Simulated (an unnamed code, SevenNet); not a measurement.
## How well does each level of theory give the enthalpy of formation of C11b MoSi2?

Reference value: -0.496 ± 0.02 eV/atom (measured, 298 K, copied from a table, unchecked, not corrected to a static lattice; as tabulated in Wang et al. (2021), doi:10.1038/s41598-021-94550-5).

**Question.** What do SevenNet-l3i5, LDA, BLYP, PBE, PBE-D3(BJ), rVV10, r²SCAN-D4, r²SCAN+rVV10, B3LYP (VWN-RPA form), HSE06, r²SCANh, Hartree–Fock give, and how far is each from the reference?

**Answer.** 
```
level (code)                   value (eV/atom)  difference (eV/atom)
-----------------------------  ---------------  --------------------
SevenNet-l3i5                           -0.514                -0.018
LDA (unnamed code)                            -0.589                -0.093
BLYP (unnamed code)                           -0.125                +0.371
PBE (unnamed code)                            -0.495                +0.001
PBE-D3(BJ) (unnamed code)                     -0.627                -0.131
rVV10 (unnamed code)                          -0.351                +0.145
r²SCAN-D4 (unnamed code)                      -0.518                -0.022
r²SCAN+rVV10 (unnamed code)                   -0.497                -0.001
B3LYP (VWN-RPA form) (unnamed code)           -0.221                +0.275
HSE06 (unnamed code)                          -0.554                -0.058
r²SCANh (unnamed code)                        -0.523                -0.027
Hartree–Fock (unnamed code)                   -0.093                +0.403
```

Once the reference is moved by up to 0.100 eV/atom (a margin picked here for doubts on the reference and the settings, and for temperature and zero-point motion) and values within 0.010 eV/atom count as equal, the nearest can be PBE (+0.001 eV/atom), r²SCAN+rVV10 (-0.001 eV/atom), SevenNet-l3i5 (-0.018 eV/atom), r²SCAN-D4 (-0.022 eV/atom), r²SCANh (-0.027 eV/atom), HSE06 (-0.058 eV/atom), LDA (-0.093 eV/atom) or rVV10 (+0.145 eV/atom). Among them Hartree–Fock (+0.403 eV/atom) misses by most. Within the reference's own bar: SevenNet-l3i5, PBE, r²SCAN+rVV10.

The reference isn't brought to a static lattice, while the calculations are for one, so the differences are not the levels' errors alone.  B3LYP (VWN-RPA form), r²SCANh: the run has no spin polarisation, so it can have missed a magnetic state. HSE06, B3LYP (VWN-RPA form), r²SCANh, Hartree–Fock: exact exchange on metals is sensitive to the k mesh and can open a false gap, most of all in Hartree–Fock, where it is unscreened and taken in full. HSE06: the run warned that the count of filled bands differs between k points. Each level is taken at its own relaxed cell. Cutoffs and k meshes differ between the levels. The unnamed code's density-functional and Hartree–Fock values are scalar-relativistic unless marked +SOC, with PAW data made under PBE.

Machine-learned potentials (SevenNet-l3i5) are trained on DFT data: a solid inside that data is no test of them.

Differences are worked out from the printed values.

The unnamed code is a first-principles code.
